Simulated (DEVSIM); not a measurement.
Device: Ti/ZrO2/SiO2/n-Si capacitor, at 300 K.

```
layer (left to right)  material  thickness (nm)  Nd (cm⁻³)
---------------------  --------  --------------  ---------
1                          ZrO2            11.0          -
2                          SiO2           0.900          -
3                            Si            3600     2.5e16
```

Metal gate on the left, work function 4.33 eV. Fixed charge at the semiconductor interface 0 cm⁻² (in units of +e); no interface traps.

This is a model device: material constants are rounded textbook-type values typed into the input, and sizes, dopings and lifetimes were drawn at random. Values at 300 K.

```
parameter      ZrO2  SiO2       Si
-------------  ----  ----  -------
gap (eV)        5.7     9    1.124
affinity (eV)   2.6   0.9     4.05
permittivity     25   3.9     11.7
Nc (cm⁻³)         -     -  2.86e19
Nv (cm⁻³)         -     -   3.1e19
```

DEVSIM, 1D Poisson equation in equilibrium, Boltzmann statistics, complete ionisation; no quantum confinement or tunnelling. Metal contacts follow the ideal Schottky-Mott rule: no Fermi-level pinning, no interface dipoles.

Q: Tabulate band edges, carrier densities and field at -0.4 V on the gate.

A: Energies count from the Fermi level of the right contact; mesh points crowd at the junctions.

```csv
x (μm),Ec (eV),Ev (eV),n (cm⁻³),p (cm⁻³),field (V/cm)
0.000,2.130,-3.570,< 1e2,< 1e2,-27000
0.001479,2.126,-3.574,< 1e2,< 1e2,-27000
0.004278,2.119,-3.582,< 1e2,< 1e2,-27000
0.008157,2.108,-3.592,< 1e2,< 1e2,-27000
0.01073,2.101,-3.599,< 1e2,< 1e2,-27000
0.01145,3.793,-5.207,< 1e2,< 1e2,-170000
0.01226,0.633,-0.491,6.7e8,1.7e11,-57000
0.01556,0.614,-0.510,1.4e9,8.5e10,-56000
0.02236,0.577,-0.547,5.8e9,2.0e10,-53000
0.03785,0.499,-0.625,1.2e11,9.8e8,-47000
0.07615,0.346,-0.778,4.5e13,2600000,-33000
0.2177,0.184,-0.940,2.3e16,5000,-720
0.4935,0.182,-0.942,2.5e16,4600,≈ 0
1.176,0.182,-0.942,2.5e16,4600,≈ 0
2.729,0.182,-0.942,2.5e16,4600,≈ 0
3.247,0.182,-0.942,2.5e16,4600,≈ 0
3.456,0.182,-0.942,2.5e16,4600,≈ 0
3.548,0.182,-0.942,2.5e16,4600,≈ 0
3.592,0.182,-0.942,2.5e16,4600,≈ 0
3.604,0.182,-0.942,2.5e16,4600,≈ 0
3.609,0.182,-0.942,2.5e16,4600,≈ 0
3.612,0.182,-0.942,2.5e16,4600,≈ 0
```
